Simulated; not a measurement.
**GaP, alloy series**

The parent structure is GaP in the zinc blende structure (space group F-43m, No. 216; a = 5.506 Å).

The other end (x = 1) is AsP in the zinc blende structure (space group F-43m, No. 216; a hypothetical phase, not in the database extracts checked): 25.11 Å³/atom, gap zero; this end may not be an ambient phase.

As replaces a fraction x of Ga; each row is one arrangement (x, atoms in the cell, starting space group or random), fully relaxed.

Calculations: PBE, scalar-relativistic without spin-orbit coupling, earlier PAW set.

Notes on the quantities. mixing energy: to 0.01 eV only: unlike meshes or grids; against an end that may be hypothetical; deviation of the volume from the linear: Vegard-type) interpolation.

| variant | density | shortest interatomic distance | mixing energy | deviation of the volume from the linear |
|---|---|---|---|---|
| base | 4.01 g/cm³ | 2.384 Å | – | – |
| x(As) = 0.25, 8 atoms, I-42m | 3.84 g/cm³ | 2.376 Å | +0.07 eV/atom | +0.5 % |
| x(As) = 0.25, 8 atoms, Pmm2 | 3.84 g/cm³ | [?] | +0.06 eV/atom | +0.7 % |
| x(As) = 0.333, 6 atoms, P3m1 | 3.93 g/cm³ | 2.348 Å | +0.04 eV/atom | -3.0 % |
| x(As) = 0.5, 4 atoms, P-4m2 | 4.10 g/cm³ | 2.400 Å | [?] | -9.0 % |
| x(As) = 0.5, 4 atoms, R3m | 3.95 g/cm³ | 2.356 Å | 0.00 eV/atom | [?] |
| x(As) = 0.75, 8 atoms, P-4m2 | 3.84 g/cm³ | [?] | 0.00 eV/atom | -5.9 % |

### Question
What belongs in the blanks?

### Answer

- x(As) = 0.25, 8 atoms, Pmm2, shortest interatomic distance: 2.368 Å
- x(As) = 0.5, 4 atoms, P-4m2, mixing energy: +0.03 eV/atom
- x(As) = 0.5, 4 atoms, R3m, deviation of the volume from the linear: -5.6 %
- x(As) = 0.75, 8 atoms, P-4m2, shortest interatomic distance: 2.353 Å

Each cell is one ordered arrangement of few atoms, which overstates ordering effects compared with a random alloy. Whether these cells are dynamically stable was not tested. The final runs are not spin-polarised. Under x(As) = 0.333, 6 atoms, P3m1, x(As) = 0.5, 4 atoms, P-4m2 and x(As) = 0.5, 4 atoms, R3m and more the cell changed shape so far that it is another structure. The zero or small gap of Ga3AsP4 can change with the level of theory.
